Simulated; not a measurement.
Amorphous alumina (Al$_{40}$O$_{60}$), 100 atoms at 3.07 g/cm³, one PBE-relaxed geometry, zone centre. Methods: PBE, scalar-relativistic without spin-orbit coupling; r2SCAN, scalar-relativistic without spin-orbit coupling; HSE06, scalar-relativistic without spin-orbit coupling. Plane waves to 420 eV (r2SCAN 500 eV); exact exchange is cut at the cell's faces. At PBE the levels at the filled edge of the gap are localised (band-tail or defect states), and the nearest spread-out levels lie 4.1 eV apart at the zone centre. All rungs ran without spin polarisation.

It comes from a melt-quench run on a machine-learned potential (CHGNet), relaxed afterwards by DFT. O atoms were pushed apart under 1.9 Å during the dynamics, to hinder bonds among them. The hot cell started wider than the set density and was brought back towards it in steps. It is the lowest in DFT energy of 2 quenches. It is a model cell: composition and starting density were chosen by hand, and all elements were melted together. No dispersion term was used. Its density started from a set value of 3.05 and ended at 3.07 g/cm³. The quench (nominally 100 K/ps over its main leg) was far faster than any real one, so the model tends to hold more defects than a real film. A cell of this size samples the disorder only roughly. The volume was free in the relaxation, at fixed shape. Stress components on the final sampling reach 1.0 GPa.

The relaxation ran on the zone centre alone. At PBE the level gap is 3.14 eV on a 2×2×2 Γ-centred mesh, and the spacing at the zone centre alone 3.13 eV.

Problem. What zone-centre spacing does r2SCAN give, roughly?

Solution. 3.72 eV (+0.59 eV against PBE).

Problem. What zone-centre spacing does HSE06 give, roughly?

Solution. 4.78 eV (+1.65 eV against PBE).

The highest filled and the lowest empty state spread over these numbers of atoms (participation numbers): PBE: 3.0 and 84.1; r2SCAN: 3.0 and 81.9; HSE06: 3.0 and 82.6.
